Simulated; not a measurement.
**What pressure 5 GPa does to C**

Base system: C in the graphite type structure (space group P6_3/mmc, No. 194; a = 2.4650 Å, c = 6.7289 Å; layered, stacked along the Cartesian z axis).

The change: a hydrostatic pressure of 5 GPa.

Method: DFT with PBE-D3(BJ), PAW potentials and a 420 eV plane-wave cutoff, scalar-relativistic without spin-orbit coupling, earlier PAW set. k-mesh 15×15×5 (Γ-centred); smearing 0.05 eV (Fermi–Dirac).

The volume per atom drops by 0.79 Å³, from 8.85 Å³ to 8.06 Å³ and the density goes up by 0.22 g/cm³ (2.25 g/cm³ → 2.47 g/cm³). The lattice parameter a decreases by 0.009 Å to 2.456 Å and the c/a ratio decreases by 0.217 to 2.513. The enthalpy H = E + PV relative to the base's energy is +0.26 eV/atom and the band gap is still zero.

Final structure:

```
CELL_PARAMETERS angstrom
      2.45606     0.00000     0.00000
     -1.22803     2.12701     0.00000
      0.00000     0.00000     6.17172
ATOMIC_POSITIONS crystal
  C  0.00000 0.00000 0.25000
  C  0.00000 0.00000 0.75000
  C  0.33333 0.66667 0.25000
  C  0.66667 0.33333 0.75000
```

Load acts through the strain it causes; cell and atoms are relaxed under it. No phonon test of stability was made. No other phases were tried under pressure.
